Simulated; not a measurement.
The parent structure is KNbO₃ in the cubic perovskite structure (space group Pm-3m, No. 221).

```
CELL_PARAMETERS angstrom
      4.02640     0.00000     0.00000
      0.00000     4.02640     0.00000
      0.00000     0.00000     4.02640
ATOMIC_POSITIONS crystal
  K  0.00000 0.00000 0.00000
  Nb 0.50000 0.50000 0.50000
  O  0.00000 0.50000 0.50000
  O  0.50000 0.50000 0.00000
  O  0.50000 0.00000 0.50000
```

Cartesian axes are those of the cell as printed.

All numbers come from an electronic-structure code, PBE, PAW, cutoff 420 eV, no SOC.

For the base:

The pressure comes out as 0.00 GPa.

Perturbation: uniaxial strain ε_xx = −3.62 %, all other strain components held at zero, atoms relaxed at fixed cell.

### Question
Estimate the effect on the pressure and energy relative to the base.

### Answer
The pressure (mean of the normal stresses, compression positive) goes from zero to 7.53 GPa; the energy goes up by 23 meV/atom.

Whether these cells are dynamically stable was not tested. Many cubic perovskites are stable only at high temperature; tilts and polar distortions were not tested. This is not the structure that KNbO3 has at room temperature and ambient pressure.
